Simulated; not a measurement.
A periodic model of amorphous In21Ga21Zn21O82:

```xyz
145
Lattice="12.3912 0.0000 0.0000 0.0000 12.3912 0.0000 0.0000 0.0000 12.3912" Properties=species:S:1:pos:R:3 pbc="T T T"
In     8.5321     0.1622     9.1435
In     1.2228     7.5934     9.2801
In     2.5436    10.9730     6.9915
In     9.9069     9.8733     0.4775
In     0.3962     4.3260     9.8057
In     3.1259     7.5381     6.4906
In     1.5024     2.4190     7.1225
In    11.0437     0.3665    11.3581
In    10.6425     2.6154     7.7456
In     3.4739     9.0003     1.1253
In     1.4212     5.8343     2.9210
In     5.8533     1.7555     3.4982
In    10.2867     7.0067     8.4704
In     8.0942     0.4492     0.7786
In     4.7316     4.4474     5.6535
In    11.8428     3.3972     4.3261
In     9.0005     3.1215    10.7364
In     6.7276     6.4945     7.4236
In     4.3370    12.2780     1.0424
In     7.4618     5.1361     3.4871
In    11.1323    10.0301     3.3622
Ga     4.5447     9.4815     9.1566
Ga     5.8974     9.4601     6.3892
Ga     0.1183     8.2184     0.7742
Ga     4.3697    12.3843     8.8305
Ga     5.8304     7.3787    11.2097
Ga     4.8515     6.0639     1.3856
Ga     5.3456     4.3296    10.2721
Ga     6.4739    10.5864    11.5877
Ga    11.9821    11.9334     8.0759
Ga     0.4510     3.3201     0.6995
Ga     9.6178    11.1895     6.0993
Ga     1.7154     8.8000     4.3076
Ga     8.2780     8.4803     4.4705
Ga    11.3260     9.1385    10.2991
Ga     3.5974     3.4058     0.8016
Ga     6.6788     8.8945     1.4364
Ga     8.0131     9.5513     8.8911
Ga    10.2565     6.8275     2.6714
Ga     5.8926     1.3822    10.5683
Ga     2.8749    11.6006     3.5504
Ga     0.2359     5.6528     6.5028
Zn    12.0356     8.9566     6.4663
Zn     6.5119    11.0854     3.5241
Zn    11.0886     0.8362     2.2082
Zn     2.2486     2.1946     3.3859
Zn     7.1332     0.0336     6.3114
Zn     2.3654     6.1554    12.0391
Zn     9.6124     5.5331     5.9312
Zn     7.2444     2.8077     7.1665
Zn     8.9939     2.1225     4.6235
Zn     3.8213     6.0343     8.9819
Zn     4.2011     1.5987     6.0951
Zn     6.4491     3.3596     0.6197
Zn     1.8054    10.8102    10.5785
Zn    10.9862     5.9506    11.5803
Zn     5.2241     7.6019     4.1517
Zn     3.6462     3.2557     9.0176
Zn     8.1398     5.8932     0.4047
Zn     2.0479     1.4447    10.8608
Zn     0.2018     0.2570     5.1608
Zn     1.0987    11.5626     0.9941
Zn     9.7626     3.3868     1.5688
O      1.7323     2.7115     9.3334
O      9.3254     5.3178     1.9868
O      0.7925     0.0501    11.5020
O      4.6337    10.5803     7.5634
O      8.5452    10.9481     7.6503
O      2.1050     2.6427     0.0660
O     11.1290     6.7663     6.5179
O      3.7280    11.0149     9.9527
O     11.6188    12.0364     3.6240
O      0.3207     5.2284     4.7021
O      1.0316     2.1530     4.9566
O      4.6863    12.0190     3.1985
O      6.9596     7.8663     5.6481
O     10.9378     3.1710     9.7900
O      3.2023     5.0957     1.6495
O      5.4667     5.6409     4.0741
O      1.8577     7.5767     0.9435
O      0.8602     9.0462    10.8385
O      2.2068     5.8083    10.1396
O      3.4410     3.3283     6.9956
O      7.5765    10.8804    10.1072
O      8.2167     2.6255     0.6852
O      4.4276     8.8056     5.4278
O      4.5764     6.1272     7.1170
O      9.0368     6.6647     4.2282
O     10.3787     2.4207     3.1953
O      5.3323    10.1273     0.8132
O      7.0762     9.1914     3.2038
O     12.2643     8.7167     4.4565
O     10.1126     3.5707     5.7819
O     12.1700     1.1591     7.0489
O      2.1951     0.4590     2.2802
O      5.9372     6.1238     9.8310
O      7.2443     0.3247     2.7107
O     11.7825     6.2172     9.7249
O      1.1994    11.2605     8.6188
O      4.0207     1.4296    10.2080
O     11.0266     7.9639    11.9757
O      4.8656     2.1138     1.4307
O      4.8513     4.2882    12.1077
O      6.4959     8.6888     8.1049
O      3.3579     8.0987     8.7558
O      6.0826     0.1233    12.0016
O      9.5403     9.7818     4.8809
O      9.0136     0.5381     5.7793
O      7.1732     7.5798     0.1326
O     11.4303    10.9506     6.5505
O      5.0087     7.7746     2.1990
O      8.9252     0.9876    11.1009
O      2.4967     7.0912     4.2691
O      6.1371     1.6058     5.8956
O     10.7157     0.2845     9.1687
O      8.6013     2.2381     8.3840
O      4.2656     7.0457    12.1915
O      0.2738     4.8470    12.0150
O      9.7840     8.6301     2.2991
O      2.8212    10.8974     0.2972
O     12.0226     6.7940     2.0997
O      3.2324     0.6238     7.4507
O      5.6332     9.1196    10.6392
O      2.0578    11.8734     5.1602
O      9.3663     8.5101     9.5865
O      0.9079     3.6637     2.5158
O      4.0331     2.6155     4.3144
O      7.5019     3.0994     3.7952
O      6.5401     5.1949     1.5242
O      6.6187     4.4646     6.5822
O     10.6417    10.6453    11.0698
O     12.1794     9.9994     1.3774
O     11.8617     8.6742     8.4889
O     10.0737    12.0644     0.9844
O      1.7401     9.1733     6.2307
O      1.5882     6.4660     7.4333
O      8.7146     5.9364     7.6496
O      9.2370     5.0879    11.4557
O      6.1919     0.6252     8.8644
O     11.3627     2.1825     0.5992
O      7.8413    10.3069     0.5352
O      2.5482     9.8332     3.0097
O      0.0647     4.0382     7.4988
O      6.7020    10.8125     5.4470
O      6.7517     3.0489    10.6960
```

These are PBE, scalar-relativistic without spin-orbit coupling (plane waves to 420 eV, PAW) values and carry that method's errors. The usual formal charges leave 4 electrons over, so the level spacing at the Fermi energy parts defect or band states and needn't be the band gap.

The cell was melted and quenched by ab initio molecular dynamics and then relaxed. The hot cell started wider than the set density and was brought back towards it in steps. It is a model cell: composition and starting density were chosen by hand, and all elements were melted together. No dispersion term was used. Its density started from a set value of 6.02 and ended at 5.73 g/cm³. Cooling (nominally 190 K/ps over its main leg) ran many orders faster than in experiment, which tends to leave more defects and strain. A cell of this size samples the disorder only roughly. The volume was free in the relaxation, at fixed shape. Stress components on the final sampling reach 0.8 GPa.

Cut-offs for bonds: In-In 3.12 Å, In-Ga 2.90 Å, In-Zn 2.90 Å, In-O 2.84 Å, Ga-Ga 2.68 Å, Ga-Zn 2.68 Å, Ga-O 2.44 Å, Zn-Zn 2.68 Å, Zn-O 2.58 Å, O-O 1.58 Å. Two cations that share two anions don't count as bonded, nor two that share one unless they lie closer than In-In 3.04 Å, In-Ga 2.82 Å, In-Zn 2.82 Å, Ga-Ga 2.61 Å, Ga-Zn 2.61 Å, Zn-Zn 2.61 Å.

### Question
Give the coordination numbers, mean bond lengths and angles.

### Answer

Mean coordination of In by anions: 5.71 (6 with 5, 15 with 6)
Mean coordination of Ga by anions: 4.29 (1 with 3, 13 with 4, 7 with 5); 1 close contacts or bonds to cations besides
Mean coordination of Zn by anions: 4.14 (2 with 3, 14 with 4, 5 with 5); 1 close contacts or bonds to cations besides
Mean coordination of O: 3.62 (31 with 3, 51 with 4)
Mean In-O bond: 2.239 Å (spread 0.134 Å, 120 counted)
Mean Ga-O bond: 1.927 Å (spread 0.103 Å, 90 counted)
Mean Zn-O bond: 2.064 Å (spread 0.133 Å, 87 counted)
Bond angle at In: mean 104.3°, spread 29.3°
Bond angle at Ga: mean 107.7°, spread 19.2°
Bond angle at Zn: mean 107.8°, spread 21.7°
Bond angle at O: mean 110.3°, spread 15.5°

### Question
List the pairs of like atoms that count as bonded by the rules above.

### Answer
There are none by these rules.
